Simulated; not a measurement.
Bi2Se3, alloy series

The parent structure is Bi2Se3 in the Bi2Te3 type structure (space group R-3m, No. 166; a = 4.1443 Å, c = 28.4480 Å (hexagonal axes)).

The other end (x = 1) is Bi$_{2}$Te$_{3}$ (space group R-3m, No. 166): 33.65 Å³/atom, gap 0.26 eV.

Te replaces a fraction x of Se; each row is one arrangement (x, atoms in the cell, starting space group or random), fully relaxed.

Level of theory: PBE-D3(BJ)/PAW, scalar-relativistic without spin-orbit coupling.

Notes on the quantities. bowing parameter b of this ordering: Eg = [1−x] Eg[0] + x Eg[1] − b x [1−x]; mixing energy: to 0.01 eV only: unlike meshes or grids.

```json
[
 {"change": "base", "bowing parameter b of this ordering": "–", "mixing energy": "–", "volume per atom": "28.21 Å³"},
 {"change": "x(Te) = 0.167, 10 atoms, R3m", "bowing parameter b of this ordering": "0.5 eV", "mixing energy": "0.00 eV/atom", "volume per atom": "29.04 Å³"},
 {"change": "x(Te) = 0.333, 5 atoms, R-3m", "bowing parameter b of this ordering": "-1.6 eV", "mixing energy": "+28 meV/atom", "volume per atom": "29.95 Å³"},
 {"change": "x(Te) = 0.5, 10 atoms, C2/m", "bowing parameter b of this ordering": "0.4 eV", "mixing energy": "+0.01 eV/atom", "volume per atom": "30.98 Å³"},
 {"change": "x(Te) = 0.5, 10 atoms, P2/m", "bowing parameter b of this ordering": "0.1 eV", "mixing energy": "+8 meV/atom", "volume per atom": "30.93 Å³"},
 {"change": "x(Te) = 0.667, 10 atoms, P2/m", "bowing parameter b of this ordering": "-0.4 eV", "mixing energy": "+18 meV/atom", "volume per atom": "31.90 Å³"}
]
```

Each cell is one ordered arrangement of few atoms, which overstates ordering effects compared with a random alloy. With Bi and Te present, leaving out spin-orbit coupling can change the band edges. Whether these cells are dynamically stable was not tested. The zero or small gap of Bi4TeSe5, Bi2Se3, Bi2Te3 and Bi4Te3Se3 can change with the level of theory.
